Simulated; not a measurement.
## Fault energy of cubic BN on sliding a {111} shuffle plane along <112>

Cell of 6 layers at fixed height, atoms free along the normal alone. Materials are held in the type named, stable or not.

Method: PBE (plane waves to 420 eV, PAW). No spin–orbit coupling; PBE gaps are too small against experiment.

| slide (a/6<112>) | γ (mJ/m²) |
|---|---|
| 0.2 | 724 |
| 0.4 | 2642 |
| 0.5 | 3829 |
| 0.6 | 4967 |
| 0.8 | 6477 |
| 1.25 | 6733 |
| 1.5 | 7228 |
| 1.75 | 8602 |
